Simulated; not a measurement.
## Formation energy of the neutral W_V in VO2 (rutile, P4₂/mnm): levels of theory

Consider the formation energy of the neutral W_V in VO2 (rutile, P4₂/mnm). Reaction: 24 VO2 (rutile) + W (bcc) → cell A + V (bcc).

A: a supercell of 72 sites of VO2 (rutile, P4₂/mnm) with W on a V site (6 O at 1.91–1.95 Å); partly filled levels (a metallic host or states in the gap) with PBE; an odd number of electrons; spin state with PBE: parallel moments, net moment 25.0 μB a cell.

Setting: static, neutral cells (PAW) whose structures rest at the PBE level. The program runs with its default PAW set. Other levels take these structures. The lattices are those relaxed with PBE, so at other levels the solids can be strained, which adds to the spread. Larger cells are relaxed from a start prepared with the learned potential CHGNet, on a coarser mesh till forces fall under 0.03 eV/Å, which some starts already meet. A dispersion term (D3(BJ), or D4 for r2SCAN) was computed beside these levels and is taken off wherever the name lacks it. The PAW files were made for PBE and serve at the other functionals too. Space groups of crystals are read within 0.01 Å. Spin-orbit coupling is left out. The d electrons get no Hubbard U. No search over spin orders was made beyond those shown. Mesh and cell size may move defect energies by 0.1 eV or more. The value holds for the reservoirs listed; other chemical potentials shift it. Where moments are parallel, another order may lie lower. Cell A has symmetry Cmmm within 0.02 Å and got no random move, so less symmetric positions, which may lie lower, weren't tried.

| Method | value (eV) |
|---|---|
| PBE | 0.57 |
| PBE+D3(BJ) | 0.45 |
| r2SCAN+D4 | … |

Task: Complete the blanks.

Result: 
- r2SCAN+D4, value (eV): 0.13

The levels shown span 0.44 eV, from r2SCAN+D4 (0.13) to PBE (0.57).
